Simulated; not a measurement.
**A computed series for ZnCu2SnS4: point defects**

The reference is a 16-atom supercell of ZnCu2SnS4 (space group I-4, No. 82) at its relaxed geometry.

```
ZnCu2SnS4
1.0
   -5.46833     5.46833     0.00000
    2.73416     2.73416     5.46742
    2.73416     2.73416    -5.46742
Cu Zn Sn S
4 2 2 8
Direct
  0.00000   0.00000   0.00000
  0.50000   0.50000   0.50000
  0.25000   0.50000   0.00000
  0.75000   0.00000   0.50000
  0.75000   0.50000   0.00000
  0.25000   0.00000   0.50000
  0.00000   0.50000   0.50000
  0.50000   0.00000   0.00000
  0.00397   0.63291   0.89171
  0.50397   0.13291   0.39171
  0.99603   0.10829   0.36709
  0.49603   0.60829   0.86709
  0.73769   0.63337   0.37457
  0.23769   0.13337   0.87457
  0.26231   0.62543   0.36663
  0.76231   0.12543   0.86663
```

One neutral defect a cell, atoms relaxed at fixed cell.

Computed with PBE/PAW, no spin-orbit coupling.

```tsv
change	largest displacement of a host atom from its site in the perfect cell	pressure
perfect supercell	–	0.0 GPa
S vacancy, symmetric start	0.66 Å	0.4 GPa
Sn on a Zn site (antisite)	0.84 Å	3.3 GPa
S on a Zn site (antisite), symmetric start	0.32 Å	1.7 GPa
```

In so small a cell the defect repeats every few ångströms: this is an ordered compound, not a dilute defect. The mesh was chosen for an insulator and is coarse for the gapless case. Defects with a symmetric start kept the site's symmetry and may sit on a saddle; the others started slightly shaken. The final runs are not spin-polarised.
